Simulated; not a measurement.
Si interstitial started as a split pair with Si in 3C silicon carbide. Method: PBE, PAW (plane waves to 420 eV). The cell has charge +2 and was run without spin polarisation. The highest filled and lowest empty levels end only 0.04 eV apart on the k-mesh and are partly occupied, so a spin-polarised state, not tried here, may lie lower.

The input as run:

Input:
```yaml
crystal:
  lattice:
    - [8.76, 0.0, 0.0]
    - [0.0, 0.0, -8.76]
    - [0.0, 8.76, 0.0]
  atoms:
    - { symbol: Si, position: [0.0077026078, 0.258001856, 0.2577995713] }
    - { symbol: Si, position: [0.272183858, -0.0065534949, 0.2676636056] }
    - { symbol: Si, position: [0.2558116778, 0.2578587348, 0.008442421] }
    - { symbol: C, position: [0.1280936117, 0.1267965103, 0.3770530007] }
    - { symbol: C, position: [0.1277975479, 0.3817414679, 0.1282467218] }
    - { symbol: C, position: [0.3797661164, 0.1266792064, 0.127277865] }
    - { symbol: C, position: [0.375501427, 0.3732333451, 0.3758069454] }
    - { symbol: Si, position: [-0.0003364231, -0.0013201928, 0.4995621418] }
    - { symbol: Si, position: [-0.0109046114, 0.2536317758, 0.7458110434] }
    - { symbol: Si, position: [0.2522744937, -0.002587169, 0.7462174693] }
    - { symbol: Si, position: [0.2514655818, 0.2498578225, 0.5027662284] }
    - { symbol: C, position: [0.1253404246, 0.1280299361, 0.8772604004] }
    - { symbol: C, position: [0.1248563223, 0.3731729227, 0.6264806934] }
    - { symbol: C, position: [0.3745929392, 0.122541131, 0.6252692704] }
    - { symbol: C, position: [0.3743477707, 0.3752668955, 0.8747242682] }
    - { symbol: Si, position: [0.0005854135, 0.5033806253, -0.0000083796] }
    - { symbol: Si, position: [0.001985588, 0.7479932275, 0.2572325682] }
    - { symbol: Si, position: [0.2530791542, 0.5003770643, 0.2517392343] }
    - { symbol: Si, position: [0.253037147, 0.7485378206, 0.0026792576] }
    - { symbol: C, position: [0.1266387064, 0.6215949141, 0.3774381568] }
    - { symbol: C, position: [0.1405094499, 0.8603525018, 0.1453755488] }
    - { symbol: C, position: [0.3779769355, 0.6219795902, 0.1262753184] }
    - { symbol: C, position: [0.3832731364, 0.8675511591, 0.383101381] }
    - { symbol: Si, position: [-0.0000226995, 0.498565185, 0.5009148498] }
    - { symbol: Si, position: [-0.0007942608, 0.7495362254, 0.7491931571] }
    - { symbol: Si, position: [0.2488780119, 0.4993344508, 0.7515970265] }
    - { symbol: Si, position: [0.2511818007, 0.7460835587, 0.5027588344] }
    - { symbol: C, position: [0.1286371797, 0.624724329, 0.8746407282] }
    - { symbol: C, position: [0.1228575672, 0.8709055427, 0.6278843231] }
    - { symbol: C, position: [0.3740130732, 0.620798761, 0.6255405411] }
    - { symbol: C, position: [0.3713240066, 0.8741060477, 0.8769695873] }
    - { symbol: Si, position: [0.5000061507, -0.0012091802, -0.0007644741] }
    - { symbol: Si, position: [0.5026912402, 0.2495187329, 0.2504995165] }
    - { symbol: Si, position: [0.7540637369, -0.0057131723, 0.2500627236] }
    - { symbol: Si, position: [0.7471042505, 0.2574782076, -0.0057068099] }
    - { symbol: C, position: [0.6260625281, 0.1232489515, 0.37445784] }
    - { symbol: C, position: [0.6267914684, 0.3735600401, 0.1247717446] }
    - { symbol: C, position: [0.8763185034, 0.1248176858, 0.1220800131] }
    - { symbol: C, position: [0.8756565874, 0.3755594335, 0.3745106073] }
    - { symbol: Si, position: [0.5007086843, -0.0020279885, 0.5003292114] }
    - { symbol: Si, position: [0.4974121232, 0.2500695028, 0.748166437] }
    - { symbol: Si, position: [0.7292638707, -0.0042828943, 0.7338120189] }
    - { symbol: Si, position: [0.7497987606, 0.2496940427, 0.4967896788] }
    - { symbol: C, position: [0.6187715047, 0.1190028644, 0.8720140222] }
    - { symbol: C, position: [0.6247089766, 0.3728335844, 0.6248321582] }
    - { symbol: C, position: [0.8747895569, 0.1233763352, 0.6148886306] }
    - { symbol: C, position: [0.8745381893, 0.3775285951, 0.8729163687] }
    - { symbol: Si, position: [0.500783744, 0.4988696563, -0.0005319198] }
    - { symbol: Si, position: [0.5034098168, 0.7454012347, 0.2505831346] }
    - { symbol: Si, position: [0.751955132, 0.4991412096, 0.2485040018] }
    - { symbol: Si, position: [0.7508189128, 0.744133582, -0.0015228203] }
    - { symbol: C, position: [0.6270121727, 0.6213105689, 0.3738185985] }
    - { symbol: C, position: [0.62483592, 0.8703506403, 0.1221915608] }
    - { symbol: C, position: [0.8773845439, 0.6292319941, 0.1274014968] }
    - { symbol: C, position: [0.8721712863, 0.8725933863, 0.3750595948] }
    - { symbol: Si, position: [0.5005986393, 0.498778437, 0.4997799611] }
    - { symbol: Si, position: [0.4977707604, 0.746340548, 0.7497034637] }
    - { symbol: Si, position: [0.7480732733, 0.5013486797, 0.7476583582] }
    - { symbol: Si, position: [0.750679951, 0.7462253476, 0.4971489393] }
    - { symbol: C, position: [0.62313667, 0.6229715496, 0.8741767749] }
    - { symbol: C, position: [0.6183786078, 0.8677196761, 0.6173422929] }
    - { symbol: C, position: [0.8750439316, 0.622252453, 0.621771047] }
    - { symbol: C, position: [0.8622986938, 0.8611178158, 0.8600170308] }
    - { symbol: Si, position: [0.0845581397, 0.0486337898, 0.0841567067] }
    - { symbol: Si, position: [-0.0854598802, 0.0487657708, -0.084883957] }
  host:
    repeats: [2, 2, 2]
    atoms:
      - { symbol: Si, position: [0.0, 0.0, 0.0] }
      - { symbol: Si, position: [0.0, 0.5, 0.5] }
      - { symbol: Si, position: [0.5, 0.0, 0.5] }
      - { symbol: Si, position: [0.5, 0.5, 0.0] }
      - { symbol: C, position: [0.25, 0.25, 0.75] }
      - { symbol: C, position: [0.25, 0.75, 0.25] }
      - { symbol: C, position: [0.75, 0.25, 0.25] }
      - { symbol: C, position: [0.75, 0.75, 0.75] }
basis:
  ecutwfc: 420
  ecutrho_ratio: 4
  xc_grid: 2
kpoints:
  mp_grid: { grid: [2, 2, 2], shift: [0.5, 0.5, 0.5] }
hamiltonian:
  xc: pbe
  dispersion: none
  pseudopotentials: { kind: paw }
total_charge: 2
scf:
  n_extra_bands: 10
  occupations: { method: fermi_dirac, width: 0.01 }
relax:
  f_tol: 0.02
  max_steps: 90
checkpoint:
  write: qp2m0.run
  write_every: 1000
output:
  forces: true
  charged_corrections:
    epsilon: 7.003
    static_epsilon: 10.389
    defect_position: [0.0, 0.0, 0.0]
```

Log, shortened and rounded:

```
Relaxation: its limit of steps is 90 (relax.max_steps)
WARN dft: RAYON_NUM_THREADS=4 ignored (pool sized by the plan → 4); use --threads N
Pseudopotentials: kind: paw
Pseudopotential: Si, paw, valence charge 4
Pseudopotential: C, paw, valence charge 4
Functional definition: PBE
Crystal: 65 atoms, lattice volume = 672.221 Å³
Basis set: ecut = 420 eV, 13205 PW (Γ), exchange–correlation on 120×120×120 points (8 copies of the dense FFT grid, shifted against one another)
Bands: 139, of which v1, the nominal top of the filled ones, is band 129 counted from 1 (128 counted from 0)
Symmetry: 1 space group operations
Space group: P1 (ITA 1), of the structure as read, at distance tolerance 8.8e-5 Å
k-points: 4 of 8 (time reversal used)
Initial density: superposition of atomic densities (neutral atoms scaled as one to the charged cell's electrons …
Initial wavefunctions: pseudopotential atomic-orbital guess
Eigensolver: davidson
Functional: x = pbe(κ = 0.804, μ = 0.219515), c = pbe(β = 0.066725)
SCF iter   1: F=—  HF=-29037.141524 eV  |F-HF|=—  |Δ(HF+E_count)|=         —  Δρ=6.81e-3  dr2=1.05e0  ethr=1.77e-3  ⟨swp⟩=7.0  Hψ=2965  notcnv=0
all-band conjugate gradients solve this SCF's bands
preconditioner: auto → Resta (q_TF=auto, 2.326 Å⁻¹)
SCF iter   2: F=—  HF=-29037.046215 eV  |F-HF|=—  |Δ(HF+E_count)|=   9.53e-2  Δρ=6.25e-3  dr2=8.72e-1  ethr=4.07e-4  ⟨swp⟩=3.0  Hψ=739  notcnv=0  defer=12
SCF iter   3: F=—  HF=-29037.004831 eV  |F-HF|=—  |Δ(HF+E_count)|=   4.14e-2  Δρ=3.55e-3  dr2=2.65e-1  ethr=3.38e-4  ⟨swp⟩=2.0  Hψ=573  notcnv=0  defer=12
SCF iter   4: F=—  HF=-29036.986493 eV  |F-HF|=—  |Δ(HF+E_count)|=   1.83e-2  Δρ=1.63e-3  dr2=5.07e-2  ethr=1.03e-4  ⟨swp⟩=1.5  Hψ=553  notcnv=0  defer=12
SCF iter   5: F=—  HF=-29036.982228 eV  |F-HF|=—  |Δ(HF+E_count)|=   4.27e-3  Δρ=3.49e-4  dr2=2.02e-3  ethr=1.96e-5  ⟨swp⟩=3.0  Hψ=595  notcnv=0  defer=12
SCF iter   6: F=—  HF=-29036.981924 eV  |F-HF|=—  |Δ(HF+E_count)|=   3.04e-4  Δρ=1.08e-4  dr2=1.12e-4  ethr=7.84e-7  ⟨swp⟩=2.0  Hψ=944  notcnv=0  defer=12
SCF iter   7: F=—  HF=-29036.981929 eV  |F-HF|=—  |Δ(HF+E_count)|=   5.43e-6  Δρ=4.88e-5  dr2=5.02e-5  ethr=4.34e-8  ⟨swp⟩=2.0  Hψ=933  notcnv=0  defer=12
SCF iter   8: F=-29036.981922 eV  HF=-29036.981927 eV  |F-HF|=4.76e-6  |Δ(HF+E_count)|=   2.17e-6  Δρ=1.85e-5  dr2=6.59e-6  ethr=3.88e-9  ⟨swp⟩=3.0  Hψ=2021  notcnv=0
SCF 1 converged in 8 iterations: F = -29036.981922 eV  dr2 = 6.59e-6
relax step   1: F+E_penalty+E_count = -29036.98192213 eV  Δ(F+E_penalty+E_count) = +0.000e0 eV  max|allowed force component| = 1.379e0 eV/Å  Δτ_max = 0.0000 Å  (8 SCF iters, dr2 threshold 1.00e-5 eV, accepted)
relax step   2: F+E_penalty+E_count = -29037.35831734 eV  Δ(F+E_penalty+E_count) = -3.764e-1 eV  max|allowed force component| = 7.539e-1 eV/Å  Δτ_max = 0.0445 Å  (6 SCF iters, dr2 threshold 1.00e-4 eV, accepted)
relax step   3: F+E_penalty+E_count = -29037.33181709 eV  Δ(F+E_penalty+E_count) = +2.650e-2 eV  max|allowed force component| = 1.139e0 eV/Å  Δτ_max = 0.2000 Å  (8 SCF iters, dr2 threshold 3.55e-5 eV, rejected (line search))
relax step   4: F+E_penalty+E_count = -29037.48255211 eV  Δ(F+E_penalty+E_count) = -1.242e-1 eV  max|allowed force component| = 2.464e-1 eV/Å  Δτ_max = 0.0365 Å  (9 SCF iters, accepted)
relax step   5: F+E_penalty+E_count = -29037.49683339 eV  Δ(F+E_penalty+E_count) = -1.428e-2 eV  max|allowed force component| = 3.195e-2 eV/Å  Δτ_max = 0.0176 Å  (6 SCF iters, dr2 threshold 6.49e-6 eV, accepted)
relax step   6: F+E_penalty+E_count = -29037.49726004 eV  Δ(F+E_penalty+E_count) = -4.267e-4 eV  max|allowed force component| = 8.140e-3 eV/Å  Δτ_max = 0.0068 Å  (6 SCF iters, accepted)
NSCF: frozen V_eff on 4 k-points
the band table was solved once a step of the walk had ended and its energy, with any forces and stress, was formed, with the checks that follow a solve (2407 …
SCF converged after 6 iterations
Free energy (F): -29037.497260 eV
Harris-Foulkes:  -29037.497260 eV  (|F-HF|=2.99e-8)
Internal energy: -29037.489110 eV  (E = F + TS)
E sigma→0 (E₀):  -29037.493185 eV
Entropy (-TS):   -0.008150 eV (-0.125 meV/atom)
Fermi energy:    10.523802 eV
--- Per-component energies (eV) ---
  E_band       = 932.898217
  E_kinetic    = 4351.085418
  E_local      = -3344.776811  (includes V_loc(G=0)·N_el)
  E_nonlocal   = 1676.170111
  E_hartree    = 1032.174489
  E_xc         = -3410.768246
  E_vxc        = -3520.218370  (∫ρ·V_xc dr)
  E_paw        = -20096.271563  (= ΣΔE_a)
  E_vpaw       = -293.712035  (= ΣTr[D̂ρ^β])
  E_aug_tail   = 0.000387  (compensation charges beyond the density's cutoff)
  E_ewald      = -9245.102895
  E_smearing   = -0.008150  (= −TS)
  E_closure    = -0.000000  (closes the sum)
  E_deformation_potential = 36.352104  (in the stress; not in F)
  Σ components = -29037.497260   (vs F -29037.497260, Δ=0.00e0)
  [band-id]    e_kinetic+e_local+e_nonlocal+2·e_hartree+e_vxc+e_vpaw+e_augmentation_tail = 932.897679   (vs E_band 932.898217, Δ=-5.38e-4)
--- Forces (eV/Å), atoms counted from 1 ---
  atom   1  Si     0.00310917    -0.00429496     0.00371086
  atom   2  Si    -0.00208156    -0.00289515    -0.00209965
  atom   3  Si    -0.00294944     0.00261090     0.00405391
  atom   4  C     -0.00062975     0.00314999    -0.00095390
  atom   5  C      0.00055853     0.00143395    -0.00077152
  atom   6  C      0.00407726     0.00119201    -0.00201067
  atom   7  C     -0.00032806    -0.00023033    -0.00108358
  atom   8  Si     0.00404785    -0.00019066    -0.00054198
  atom   9  Si    -0.00042360     0.00087725     0.00261078
  atom  10  Si     0.00038906    -0.00104319    -0.00023017
  atom  11  Si    -0.00091992    -0.00048584     0.00307138
  atom  12  C     -0.00096493    -0.00078366     0.00027762
  atom  13  C      0.00093588    -0.00061056    -0.00168990
  atom  14  C      0.00118411    -0.00001887    -0.00039499
  atom  15  C      0.00046125     0.00060431    -0.00069158
  atom  16  Si     0.00354995     0.00315288    -0.00079198
  atom  17  Si     0.00172309    -0.00263691     0.00056800
  atom  18  Si    -0.00206240    -0.00182778    -0.00046128
  atom  19  Si    -0.00173968     0.00221091     0.00066089
  atom  20  C      0.00070307     0.00169566     0.00161318
  atom  21  C      0.00000541     0.00071308    -0.00018868
  atom  22  C      0.00105151     0.00052509     0.00048703
  atom  23  C     -0.00080688    -0.00056815     0.00151638
  atom  24  Si    -0.00044935    -0.00038896    -0.00075251
  atom  25  Si     0.00224212    -0.00328468     0.00046819
  atom  26  Si     0.00103110     0.00085765    -0.00050130
  atom  27  Si    -0.00091097    -0.00004348    -0.00093329
  atom  28  C     -0.00039951    -0.00030199    -0.00036588
  atom  29  C      0.00115494     0.00003410     0.00193171
  atom  30  C      0.00050945    -0.00048721     0.00032397
  atom  31  C      0.00023181    -0.00040983     0.00015287
  atom  32  Si    -0.00244569     0.00452465    -0.00076386
  atom  33  Si    -0.00070430    -0.00187600     0.00377371
  atom  34  Si    -0.00143934    -0.00049127     0.00011648
  atom  35  Si     0.00109230    -0.00116677     0.00390893
  atom  36  C      0.00119166     0.00066543    -0.00047817
  atom  37  C      0.00021020     0.00028828    -0.00139454
  atom  38  C     -0.00227892     0.00007300    -0.00020096
  atom  39  C      0.00015007    -0.00035108     0.00054131
  atom  40  Si    -0.00175756    -0.00156685    -0.00181971
  atom  41  Si    -0.00058808    -0.00100073    -0.00073766
  atom  42  Si     0.00249227     0.00267973    -0.00205798
  atom  43  Si    -0.00091760    -0.00051177    -0.00011261
  atom  44  C     -0.00135677    -0.00107245    -0.00010313
  atom  45  C     -0.00110965    -0.00096299    -0.00053937
  atom  46  C     -0.00072197    -0.00042956    -0.00176942
  atom  47  C      0.00044958    -0.00043006    -0.00180825
  atom  48  Si    -0.00048551    -0.00118695    -0.00047192
  atom  49  Si    -0.00009663    -0.00022000    -0.00083784
  atom  50  Si     0.00069612     0.00052212    -0.00029740
  atom  51  Si    -0.00163519     0.00274735    -0.00015780
  atom  52  C     -0.00065293     0.00049032    -0.00006284
  atom  53  C      0.00064289     0.00011300     0.00212948
  atom  54  C     -0.00104107    -0.00048839     0.00040790
  atom  55  C     -0.00057066     0.00059414    -0.00013233
  atom  56  Si    -0.00138796    -0.00102040     0.00023967
  atom  57  Si    -0.00073484     0.00075058     0.00106789
  atom  58  Si    -0.00185075    -0.00209578    -0.00019475
  atom  59  Si     0.00112039    -0.00026280     0.00080940
  atom  60  C      0.00057235    -0.00015812    -0.00084094
  atom  61  C     -0.00012358    -0.00031146    -0.00013230
  atom  62  C     -0.00008178     0.00197758    -0.00058223
  atom  63  C     -0.00012029     0.00135715     0.00182601
  atom  64  Si     0.00814089     0.00618228    -0.00374873
  atom  65  Si    -0.00691957    -0.00586484    -0.00257058
  max |Σ_I F_I| component: 5.29e-5 eV/Å
--- Charged-cell corrections in eV (Makov–Payne, q = +2.000 e, ε = 10.389) ---
  F (periodic)     = -29037.497260  (uncorrected; the corrections below are reported, never added to it)
  E_corr1          = +0.897860  (monopole, q²α_M/2εL)
  F Makov-Payne    = -29036.599400  (F + E_corr1; no measured alignment; for a localised charge, not one spread in a band: unchecked)
  no potential alignment in this run, which stands beside a crystal …
--- Band table (eV) ---
--- Relaxed structure (6 steps of the walk, 5 accepted, 0 SCFs on fresh bases) ---
  F+E_penalty+E_count = -29037.49726004 eV   max|allowed force component| = 8.140e-3 eV/Å
  atoms:
    - { symbol: Si, position: [0.005980, 0.257500, 0.255383] }
    - { symbol: Si, position: [0.269159, -0.005457, 0.268782] }
    - { symbol: Si, position: [0.255739, 0.257491, 0.005610] }
    - { symbol: C, position: [0.128296, 0.122769, 0.377569] }
    - { symbol: C, position: [0.126351, 0.379573, 0.125981] }
    - { symbol: C, position: [0.377939, 0.122764, 0.127912] }
    - { symbol: C, position: [0.376107, 0.373512, 0.375744] }
    - { symbol: Si, position: [0.000492, -0.002075, 0.500132] }
    - { symbol: Si, position: [-0.004979, 0.257446, 0.744955] }
    - { symbol: Si, position: [0.250951, -0.004445, 0.749724] }
    - { symbol: Si, position: [0.252308, 0.250123, 0.502006] }
    - { symbol: C, position: [0.122063, 0.123533, 0.878675] }
    - { symbol: C, position: [0.125708, 0.374363, 0.625382] }
    - { symbol: C, position: [0.374407, 0.123106, 0.626258] }
    - { symbol: C, position: [0.375295, 0.374398, 0.874932] }
    - { symbol: Si, position: [0.000497, 0.503468, 0.000129] }
    - { symbol: Si, position: [0.001400, 0.746210, 0.253970] }
    - { symbol: Si, position: [0.252913, 0.501236, 0.252542] }
    - { symbol: Si, position: [0.254339, 0.746209, 0.001022] }
    - { symbol: C, position: [0.126248, 0.622460, 0.377687] }
    - { symbol: C, position: [0.143119, 0.862953, 0.142744] }
    - { symbol: C, position: [0.378058, 0.622455, 0.125875] }
    - { symbol: C, position: [0.383459, 0.866892, 0.383086] }
    - { symbol: Si, position: [0.000523, 0.499203, 0.500160] }
    - { symbol: Si, position: [-0.000388, 0.746229, 0.746362] }
    - { symbol: Si, position: [0.249371, 0.500008, 0.751272] }
    - { symbol: Si, position: [0.250761, 0.745828, 0.503347] }
    - { symbol: C, position: [0.124881, 0.626659, 0.875780] }
    - { symbol: C, position: [0.124737, 0.873758, 0.625614] }
    - { symbol: C, position: [0.374427, 0.621038, 0.626242] }
    - { symbol: C, position: [0.375058, 0.873730, 0.875903] }
    - { symbol: Si, position: [0.500522, -0.002072, 0.000115] }
    - { symbol: Si, position: [0.502366, 0.250125, 0.251943] }
    - { symbol: Si, position: [0.750094, -0.004438, 0.250587] }
    - { symbol: Si, position: [0.745326, 0.257458, -0.005332] }
    - { symbol: C, position: [0.626616, 0.123109, 0.374042] }
    - { symbol: C, position: [0.625745, 0.374369, 0.125353] }
    - { symbol: C, position: [0.879048, 0.123535, 0.121689] }
    - { symbol: C, position: [0.875302, 0.374410, 0.374932] }
    - { symbol: Si, position: [0.500533, -0.001555, 0.500168] }
    - { symbol: Si, position: [0.498662, 0.250112, 0.748371] }
    - { symbol: Si, position: [0.731901, -0.005431, 0.731525] }
    - { symbol: Si, position: [0.748737, 0.250117, 0.498290] }
    - { symbol: C, position: [0.623054, 0.122782, 0.872374] }
    - { symbol: C, position: [0.624953, 0.373506, 0.624584] }
    - { symbol: C, position: [0.872741, 0.122768, 0.622663] }
    - { symbol: C, position: [0.874676, 0.379576, 0.874314] }
    - { symbol: Si, position: [0.500527, 0.499198, 0.000154] }
    - { symbol: Si, position: [0.503717, 0.745828, 0.250384] }
    - { symbol: Si, position: [0.751644, 0.500018, 0.249005] }
    - { symbol: Si, position: [0.746729, 0.746231, -0.000761] }
    - { symbol: C, position: [0.626610, 0.621040, 0.374056] }
    - { symbol: C, position: [0.625986, 0.873762, 0.124372] }
    - { symbol: C, position: [0.876155, 0.626667, 0.124511] }
    - { symbol: C, position: [0.876276, 0.873730, 0.374680] }
    - { symbol: Si, position: [0.500537, 0.498463, 0.500166] }
    - { symbol: Si, position: [0.497336, 0.745821, 0.749907] }
    - { symbol: Si, position: [0.748153, 0.501239, 0.747783] }
    - { symbol: Si, position: [0.750274, 0.745824, 0.496961] }
    - { symbol: C, position: [0.622987, 0.622453, 0.874425] }
    - { symbol: C, position: [0.617606, 0.866885, 0.617238] }
    - { symbol: C, position: [0.874792, 0.622457, 0.622610] }
    - { symbol: C, position: [0.857944, 0.863005, 0.857565] }
    - { symbol: Si, position: [0.087062, 0.048397, 0.086719] }
    - { symbol: Si, position: [-0.086039, 0.048489, -0.086426] }
```
